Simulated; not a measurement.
# How far PBE and PBEsol part for LaN, pressure 1.5 GPa

Consider LaN in the rock salt structure (space group Fm-3m, No. 225; a = 5.310 Å; a model cell).

(Cell as relaxed with PBE.)

Levels (PAW): PBE (420 eV, no spin-orbit coupling); PBEsol (420 eV, no SOC).

Each level relaxes its own structure.

```csv
base,PBE,PBEsol
volume per atom,18.72 Å³,18.10 Å³
lattice parameter a,5.310 Å,5.251 Å
band gap,zero,zero
```

One thing is altered: a hydrostatic pressure of 1.5 GPa.

| quantity | PBE | PBEsol |
|---|---|---|
| shortest interatomic distance | 2.645 Å | 2.616 Å |
| band gap | zero | zero |

PBE's shortest interatomic distance lies 0.029 Å above PBEsol's (1.1 %); the two agree on the band gap. Neither level is exact; PBEsol is the comparison here, not a measurement.

Load acts through the strain it causes; cell and atoms are relaxed under it. Stability against distortions was not tested. The base started in P3_121 and relaxed to Fm-3m at this level. All final runs are without spin polarisation. The zero or small gap of LaN can change with the level of theory.
